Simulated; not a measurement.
## Cubic perovskite PbTiO3 (cubic high-temperature phase): smallest direct gap on the k points sampled by level of theory

No measured value is used here.

| level (code) | value (eV) | cell (Å³/atom) |
|---|---|---|
| LDA+SOC | 1.54 | 12.14 |
| PBE+SOC | 1.64 | 12.48 |
| revPBE | 1.70 | 12.71 |
| rVV10 | … | 12.60 |
| r²SCAN-D4 | … | 12.11 |
| r²SCAN+rVV10 | … | 12.08 |
| B3LYP (VWN-RPA form) | 3.14 | 12.14 |
| r²SCAN0 | 3.71 | 12.14 |
| Hartree–Fock | 10.32 | 12.14 |

Question: Some entries are withheld; supply them.

Answer: 
- rVV10, value (eV): 1.66
- r²SCAN-D4, value (eV): 1.92
- r²SCAN+rVV10, value (eV): 1.90

Computed values are for a static lattice. Spin–orbit coupling is included only where a level's name says +SOC; with heavier elements it mostly lowers gaps and can invert bands.  PBE+SOC, revPBE, rVV10, r²SCAN-D4, r²SCAN+rVV10: the relaxation could not lower the start's symmetry, so the cell can be a saddle point above a distorted one. Values are at the level's own equilibrium cell; LDA+SOC at a fixed cell, not relaxed at this level and not confirmed as the measured one; B3LYP (VWN-RPA form) at a fixed cell, not relaxed at this level and not confirmed as the measured one; r²SCAN0 at a fixed cell, not relaxed at this level and not confirmed as the measured one; Hartree–Fock at a fixed cell, not relaxed at this level and not confirmed as the measured one. Cutoffs and k meshes differ between the levels. The program's density-functional and Hartree–Fock values are scalar-relativistic unless marked +SOC, with PAW data made under PBE.
